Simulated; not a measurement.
A periodic model of amorphous Si27N38 on silicon (001): Atoms 1 to 36 are the crystal's; the lateral cell is the crystal's, and c was relaxed.

```
CELL_PARAMETERS angstrom
      7.73575     0.00000     0.00000
      0.00000     7.73575     0.00000
      0.00000     0.00000    26.01358
ATOMIC_POSITIONS crystal
  Si 0.14938 0.98455 0.00378
  Si 0.23595 0.57066 0.00792
  Si 0.73293 0.01497 0.01887
  Si 0.75874 0.43727 0.01635
  Si 0.97718 0.99482 0.07422
  Si 0.00339 0.48712 0.06760
  Si 0.48271 0.03923 0.06317
  Si 0.49300 0.54163 0.05963
  Si 0.00316 0.25072 0.12352
  Si 0.98403 0.73856 0.11941
  Si 0.49118 0.28472 0.11620
  Si 0.48427 0.78087 0.11593
  Si 0.25576 0.27382 0.17492
  Si 0.23384 0.76204 0.16933
  Si 0.74093 0.25437 0.17008
  Si 0.73372 0.75626 0.17034
  Si 0.22678 0.01465 0.22148
  Si 0.24141 0.52859 0.22702
  Si 0.72523 0.00139 0.22351
  Si 0.75536 0.50201 0.22094
  Si 0.97539 0.99714 0.27691
  Si 0.99757 0.49317 0.27574
  Si 0.46790 0.99541 0.27467
  Si 0.57997 0.48825 0.29106
  Si 0.03895 0.24911 0.33094
  Si 0.01395 0.74203 0.32779
  Si 0.52392 0.22619 0.32901
  Si 0.41585 0.74354 0.32411
  Si 0.28838 0.26693 0.38431
  Si 0.22765 0.75644 0.39390
  Si 0.78505 0.12005 0.35710
  Si 0.77432 0.71676 0.37901
  Si 0.25686 0.02818 0.43894
  Si 0.21200 0.49749 0.44442
  Si 0.86234 0.98021 0.45702
  Si 0.81791 0.59644 0.46344
  Si 0.98957 0.23998 0.61802
  Si 0.18089 0.03166 0.66115
  Si 0.46814 0.97137 0.87911
  Si 0.16111 0.73491 0.72849
  Si 0.96959 0.25173 0.49487
  Si 0.31622 0.22223 0.95293
  Si 0.67850 0.90148 0.78798
  Si 0.90732 0.03361 0.84969
  Si 0.62443 0.51854 0.83346
  Si 0.69303 0.84628 0.93923
  Si 0.45874 0.60100 0.91203
  Si 0.27750 0.05927 0.78083
  Si 0.48727 0.85453 0.60538
  Si 0.56239 0.46552 0.56556
  Si 0.81900 0.57561 0.73014
  Si 0.90770 0.45268 0.85779
  Si 0.28191 0.13626 0.55483
  Si 0.78811 0.47047 0.62237
  Si 0.19122 0.38198 0.70706
  Si 0.95428 0.68945 0.94303
  Si 0.16487 0.76410 0.84649
  Si 0.83454 0.84051 0.65414
  Si 0.50012 0.62265 0.66887
  Si 0.10656 0.43201 0.79346
  Si 0.57604 0.10393 0.52148
  Si 0.90914 0.26009 0.94650
  Si 0.76700 0.75219 0.54579
  N  0.75016 0.22267 0.99251
  N  0.67925 0.49279 0.68330
  N  0.76386 0.94045 0.39834
  N  0.63227 0.92617 0.55986
  N  0.98556 0.42526 0.73608
  N  0.29639 0.58302 0.69680
  N  0.76099 0.15611 0.48932
  N  0.37932 0.57914 0.27770
  N  0.88032 0.48421 0.95888
  N  0.07447 0.22688 0.55452
  N  0.59857 0.83869 0.66550
  N  0.18419 0.25557 0.65490
  N  0.68619 0.66749 0.78126
  N  0.95491 0.02838 0.64351
  N  0.05136 0.09193 0.45551
  N  0.35397 0.07728 0.00876
  N  0.09620 0.15253 0.96070
  N  0.34551 0.77808 0.88595
  N  0.98946 0.45066 0.46526
  N  0.32651 0.45807 0.95312
  N  0.37021 0.04388 0.49677
  N  0.47763 0.98070 0.80841
  N  0.61246 0.64348 0.33980
  N  0.88859 0.23558 0.88038
  N  0.66893 0.57009 0.51477
  N  0.12709 0.76218 0.98335
  N  0.23774 0.94681 0.72112
  N  0.85866 0.68516 0.60369
  N  0.11591 0.98017 0.82637
  N  0.25588 0.27925 0.76666
  N  0.41469 0.16557 0.89902
  N  0.45602 0.62669 0.60151
  N  0.47031 0.26611 0.55731
  N  0.94122 0.74837 0.70697
  N  0.01801 0.64271 0.88113
  N  0.30180 0.97891 0.60584
  N  0.18005 0.65034 0.79048
  N  0.88594 0.79478 0.49120
```

The numbers are results of PBE, scalar-relativistic without spin-orbit coupling (plane waves to 420 eV, PAW), not measurements.

The film was packed at random, melted and quenched on the CHGNet potential while the crystal's atoms were held, annealed with the faces free, and all was then relaxed with DFT. N atoms were pushed apart under 1.9 Å during the dynamics, to hinder bonds among them. The hot cell started wider than the set density and was brought back towards it in steps. It is the lowest in DFT energy of 4 quenches. It is a model cell: composition and starting density were chosen by hand. No dispersion term was used.

Neighbours within Si-Si 2.60 Å, Si-N 2.04 Å, N-N 1.70 Å count as bonded. Two cations that share two anions don't count as bonded, nor two that share one unless they lie closer than Si-Si 2.38 Å.

### Question
Which bonds join crystal and film, and how many per nm² of interface (two interfaces a cell)?

### Answer
Si-N: 27 (22.6 per nm²), Si-Si: 1 (0.8 per nm²).

### Question
Give the coordination and bond lengths of the film's atoms.

### Answer

Mean coordination of Si by anions: 3.19 (1 with 0, 1 with 1, 5 with 2, 5 with 3, 15 with 4); 17 close contacts or bonds to cations besides
Mean coordination of N: 2.97 (1 with 2, 37 with 3)
Mean Si-N bond: 1.769 Å (spread 0.041 Å)
Mean Si-Si bond: 2.411 Å (spread 0.109 Å)
Bond angle at Si: mean 109.6°, spread 11.1°
Bond angle at N: mean 117.0°, spread 16.4°
